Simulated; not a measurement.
**GaAs, response to strain**

Consider GaAs in the zinc blende structure (space group F-43m, No. 216; a = 5.603 Å). Axes: x, y, z lie along the cube axes.

Strains are applied to the cell and any free atomic positions relax.

Level of theory: plane-wave PAW DFT at the LDA level (unnamed code 420 eV), spin-orbit coupling left out.

Candidates:
(a) uniaxial strain ε_zz = −1.50 %
(b) uniaxial strain ε_zz = −1.00 %
(c) uniaxial strain ε_zz = −2.50 %
(d) uniaxial strain ε_zz = −2.00 %

Notes on the quantities. energy relative to the base: free energy F.

### Question
Order them by energy relative to the base, lowest first.

### Answer
(b) uniaxial strain ε_zz = −1.00 % (+0.8 meV/atom), (a) uniaxial strain ε_zz = −1.50 % (+1.8 meV/atom), (d) uniaxial strain ε_zz = −2.00 % (+3.3 meV/atom), (c) uniaxial strain ε_zz = −2.50 % (+5.1 meV/atom)

Whether these cells are dynamically stable was not tested.
